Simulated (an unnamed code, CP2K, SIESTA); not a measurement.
**Code comparison for ZnInGaO4 (P1, 7 atoms in the cell)**

Self-consistent single point, at a second geometry (atoms moved at random). First geometry:

```xyz
7
Lattice="1.6781 0.9689 8.8516 -1.6781 0.9689 8.8516 0.0000 -1.9378 8.8516" Properties=species:S:1:pos:R:3 pbc="T T T"
In     0.0000     0.0000     0.0000
Ga     0.0000     0.0000    20.7898
Zn     0.0000     0.0000     5.7651
O      0.0000     0.0000    23.1506
O      0.0000     0.0000     3.4043
O      0.0000     0.0000    18.7796
O      0.0000     0.0000     7.7753
```

Second geometry:
```
ZnInGaO4
1.0
    1.67814     0.96888     8.85163
   -1.67814     0.96888     8.85163
    0.00000    -1.93775     8.85163
In Ga Zn O
1 1 1 4
Cartesian
 -0.01185  -0.04987   0.00813
 -0.01764   0.06786  20.75950
  0.04121   0.03058   5.80502
  0.03493  -0.01961  23.14533
 -0.01132  -0.04725   3.40092
  0.00029   0.05336  18.78311
 -0.03564  -0.03507   7.76271
```

Shared settings, as the unnamed code writes them: kpoints.mp_grid.grid = 7 7 7; scf.occupations.method = fermi_dirac; scf.occupations.width = 0.1 eV. Potentials and cutoffs stand in the table.

```json
[
 {"code": "unnamed code", "model": "PBE, PAW files", "ΔF from the first geometry (meV/atom)": "23.3", "pressure (GPa)": "-0.75", "largest force (eV/Å)": "1.829", "cutoff": "default"},
 {"code": "SIESTA", "model": "GGA PBE, numerical atomic orbitals DZP, PseudoDojo PBE standard norm-conserving potentials (rewritten from UPF to PSML)", "ΔF from the first geometry (meV/atom)": "27.6", "pressure (GPa)": "1.82", "largest force (eV/Å)": "2.104", "cutoff": "grid 300 Ry"},
 {"code": "CP2K", "model": "PBE, GPW, DZVP-MOLOPT-SR-GTH basis, GTH-PBE potentials (GTH_POTENTIALS)", "ΔF from the first geometry (meV/atom)": "24.6", "pressure (GPa)": "1.90", "largest force (eV/Å)": "1.945", "cutoff": "grid 600 Ry"}
]
```

Size of the force on each atom (eV/Å): Sizes of forces hide their directions.

```json
[
 {"code": "unnamed code", "In1": "1.792", "Ga2": "1.829", "Zn3": "0.436", "O4": "1.414", "O5": "1.829", "O6": "1.675", "O7": "1.729"},
 {"code": "SIESTA", "In1": "1.911", "Ga2": "2.104", "Zn3": "0.601", "O4": "1.605", "O5": "1.816", "O6": "1.625", "O7": "1.776"},
 {"code": "CP2K", "In1": "1.845", "Ga2": "1.945", "Zn3": "0.477", "O4": "1.472", "O5": "1.831", "O6": "1.724", "O7": "1.675"}
]
```

No clean gap comes from the unnamed code, SIESTA and CP2K: levels at the Fermi energy touch, overlap or are partly filled at this smearing.

The spread over the programs that give each value: ΔF from the first geometry within 4.3 meV/atom; pressure within 2.65 GPa; largest force within 0.275 eV/Å.

SIESTA and CP2K use small atom-centred bases, whose incompleteness enters pressures, forces and empty levels differently from a plane-wave cutoff. The unnamed code's pressure is given at a fixed set of plane waves, as the other plane-wave codes print theirs; with its correction for the finite basis it is -0.36 GPa (the shift of 0.39 GPa shows how far the cutoff is from converged).

The starting cell was generated: these elements placed on a structure prototype, without a prior relaxation; it need not be a known phase or ordering of this composition. Its lattice was rescaled by a random factor within 2.5 % of one. For this run, on top of that: atoms moved at random.

Keys are those of the unnamed code.
